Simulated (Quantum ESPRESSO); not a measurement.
## Short convergence ladders for HRh (Fm-3m, 2 atoms in the cell)

```yaml
crystal:
  lattice:
    - [0.00000, 2.02254, 2.02254]
    - [2.02254, 0.00000, 2.02254]
    - [2.02254, 2.02254, 0.00000]
  atoms:
    - { symbol: H, position: [0.50000, 0.50000, 0.50000] }
    - { symbol: Rh, position: [0.00000, 0.00000, 0.00000], spin: 1.0 }
```
(The spins are starting values, not results.)

Base method: LDA (PZ), GBRV 1.5 ultrasoft (LDA) pseudopotentials (plane waves; Quantum ESPRESSO 7.5).

Base settings: ecutwfc = 40 Ry; ecutrho = 320 Ry; occupations = smearing; smearing = gauss; degauss = 0.0073499 Ry; nspin = 2; potentials = {H: h_lda_v1.4.uspp.F.UPF, Rh: rh_lda_v1.4.uspp.F.UPF}; K_POINTS = automatic 12 12 12 0 0 0; conv_thr = 1e-10 Ry; mixing_beta = 0.4.

The count of work is k-points × plane waves × bands × iterations; it is no time. Core times come from one kind of shared machine, to one figure; runs under 30 s give none.

**The k-point mesh**

Only quantities that move along the ladder and can be compared are tabulated.

The magnetic state is not the same in all runs (site moments differ, or a search went on to a lower state), so steps between rows are not convergence errors alone.

| K_POINTS | free energy less the last step's (meV/atom) | pressure (GPa) | net moment (μB/atom) | count of work / last |
|---|---|---|---|---|
| automatic 2 2 2 0 0 0 | 996.26 | 28.39 | 0.625 | 0.0066 |
| automatic 3 3 3 0 0 0 | 160.13 | -7.34 | 0.555 | 0.0073 |
| automatic 4 4 4 0 0 0 | -53.72 | -15.98 | 0.105 | 0.029 |
| automatic 6 6 6 0 0 0 | -38.07 | -16.81 | 0.000 | 0.038 |
| automatic 8 8 8 0 0 0 | -2.93 | -16.03 | 0.000 | 0.069 |
| automatic 10 10 10 0 0 0 | 6.50 | -15.57 | 0.100 | 0.11 |
| automatic 12 12 12 0 0 0 | 0.51 | -15.76 | 0.000 | 0.17 |
| automatic 25 25 25 0 0 0 | 0.00 | -15.81 | 0.000 | 1.0 |

Coarsest K_POINTS that holds the net moment within 0.05 μB/atom of the last step, with all finer ones: automatic 12 12 12 0 0 0, at 0.17 of the last step's count of work; the step before is off by 0.10 μB/atom.

Coarsest K_POINTS that holds the free energy within 5 meV/atom of the last step, with all finer ones: automatic 12 12 12 0 0 0, at 0.17 of the last step's count of work; the step before is off by 6.5 meV/atom.

Coarsest K_POINTS that holds the pressure within 0.5 GPa of the last step, with all finer ones: automatic 8 8 8 0 0 0, at 0.069 of the last step's count of work; the step before is off by 1.0 GPa.

**The k-point mesh at a smearing width of 0.05 eV**

In this ladder: degauss = 0.0036749 Ry.

The second cell is the first with its lattice scaled by 0.98.

Only quantities that move along the ladder and can be compared are tabulated.

The magnetic state is not the same in all runs (site moments differ, or a search went on to a lower state), so steps between rows are not convergence errors alone.

```csv
K_POINTS,free energy less the last step's (meV/atom),energy of the compressed cell less the first (meV/atom),pressure (GPa),net moment (μB/atom),count of work / last
automatic 5 5 5 0 0 0,75.11,-6.28,-11.23,0.520,0.022
automatic 10 10 10 0 0 0,7.06,-20.73,-15.44,0.180,0.13
automatic 15 15 15 0 0 0,1.95,-21.20,-15.76,0.090,0.42
automatic 22 22 22 0 0 0,0.00,-21.40,-15.88,0.000,1.0
```

Coarsest K_POINTS that holds the net moment within 0.05 μB/atom: not settled: the last two steps still differ by 0.090 μB/atom, over half the tolerance, so the ladder does not show it.

**The mesh under tetrahedron occupations**

In this ladder: occupations = tetrahedra_opt; smearing = default; degauss = default.

Only quantities that move along the ladder and can be compared are tabulated.

| K_POINTS | free energy less the last step's (meV/atom) | pressure (GPa) | net moment (μB/atom) | count of work / last | core time / last (rough) |
|---|---|---|---|---|---|
| automatic 6 6 6 0 0 0 | 5.59 | -15.35 | 0.000 | 0.015 | – |
| automatic 7 7 7 0 0 0 | 24.40 | -14.89 | 0.000 | 0.035 | – |
| automatic 9 9 9 0 0 0 | 5.84 | -15.55 | 0.030 | 0.033 | – |
| automatic 14 14 14 0 0 0 | 1.59 | -15.82 | 0.000 | 0.12 | 0.1 |
| automatic 21 21 21 0 0 0 | 0.40 | -15.88 | 0.035 | 0.30 | 0.4 |
| automatic 33 33 33 0 0 0 | 0.00 | -15.88 | 0.035 | 1.0 | 1 |

Coarsest K_POINTS that holds the net moment within 0.02 μB/atom of the last step, with all finer ones: automatic 21 21 21 0 0 0, at 0.30 of the last step's count of work and about 0.4 of the last step's time; the step before is off by 0.035 μB/atom.

Coarsest K_POINTS that holds the pressure within 0.1 GPa of the last step, with all finer ones: automatic 14 14 14 0 0 0, at 0.12 of the last step's count of work and about 0.1 of the last step's time; the step before is off by 0.33 GPa.

Coarsest K_POINTS that holds the free energy within 1 meV/atom of the last step, with all finer ones: automatic 21 21 21 0 0 0, at 0.30 of the last step's count of work and about 0.4 of the last step's time; the step before is off by 1.6 meV/atom.

On the base run: the starting cell comes from a database of computed structures (which also holds hypothetical and non-ambient phases and stackings), without a prior relaxation at this level. Its lattice was rescaled by up to half a per cent. The starting moments vanished: the run ended non-magnetic. In the base run, with a pressure of about -16 GPa the cell is away from its equilibrium volume at this level.

Left out of this page: 1 run of the series failed or unconverged.
